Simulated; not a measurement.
## A computed series for TiC: alloy series

Consider TiC in the rock salt structure (space group Fm-3m, No. 225; a = 4.333 Å).

The other end (x = 1) is TiGe in the rock salt structure (space group Fm-3m, No. 225; a hypothetical phase, not in the database extracts checked): 17.51 Å³/atom, gap zero; this end may not be an ambient phase.

Ge replaces a fraction x of C; each row is one arrangement (x, atoms in the cell, starting space group or random), fully relaxed. In all rows but P4/nmm the cell changed shape strongly on relaxing, away from cubic rock salt, so the rows don't lie on one smooth trend in x.

Calculations: PBE (PAW; 420 eV plane waves; without spin-orbit coupling).

Notes on the quantities. mixing energy: to 0.01 eV only: unlike meshes or grids; against an end that may be hypothetical; deviation of the volume from the linear: Vegard-type) interpolation.

```tsv
variant	mixing energy	deviation of the volume from the linear
x(Ge) = 0.333, 6 atoms, P-3m1	-0.10 eV/atom	-1.1 %
x(Ge) = 0.5, 8 atoms, P4/nmm	+0.18 eV/atom	-1.1 %
x(Ge) = 0.5, 4 atoms, R-3m	-0.10 eV/atom	___
x(Ge) = 0.75, 8 atoms, C2/m	___	___
```

Q: Estimate the withheld entries. The other rows guide the estimate but don't fix it, since the ordering and the distortion matter as well as x.

A: 
- x(Ge) = 0.5, 4 atoms, R-3m, deviation of the volume from the linear: -1.8 %
- x(Ge) = 0.75, 8 atoms, C2/m, mixing energy: -0.02 eV/atom
- x(Ge) = 0.75, 8 atoms, C2/m, deviation of the volume from the linear: -4.9 %

These are small ordered cells, not random alloys; other orderings at the same x differ. No phonon test of stability was made. The final runs are not spin-polarised.
